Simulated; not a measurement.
The reference is KNbO3 (space group P4mm, No. 99; a = 3.969 Å, c = 4.067 Å).

All numbers come from PBEsol, without spin-orbit coupling.

For the base:

```
Item                                       Result
-----------------------------  ------------------
Shortest interatomic distance             1.860 Å
Largest site moment                       0.00 μB
Magnetic state                 not spin-polarised
Density                                4.66 g/cm³
```

The change: every Nb is replaced by Lu; the structure is relaxed again.

Tabulated Pauling electronegativity and covalent radius: Nb 1.60, 1.64 Å; Lu 1.27, 1.87 Å.

Q: How does this affect the shortest interatomic distance?

A: The shortest interatomic distance increases by 0.277 Å to 2.137 Å.

Q: Estimate the effect on the largest site moment.

A: The largest site moment goes from zero to 0.59 μB.

Q: What does the calculation give for the magnetic state after the change?

A: The magnetic state goes from not spin-polarised to ferromagnetic.

Q: How does this affect the density?

A: The density goes up by 0.91 g/cm³ (4.66 g/cm³ → 5.57 g/cm³).

Other magnetic orders, which the real material may have, were not ruled out. No phonon test of stability was made. For KLuO3 in this form, whether it has been made was not checked. KLuO3 lost the tetragonal distortion on relaxing and became a cubic perovskite (Pm-3m). This is not the structure that KNbO3 has at room temperature and ambient pressure.
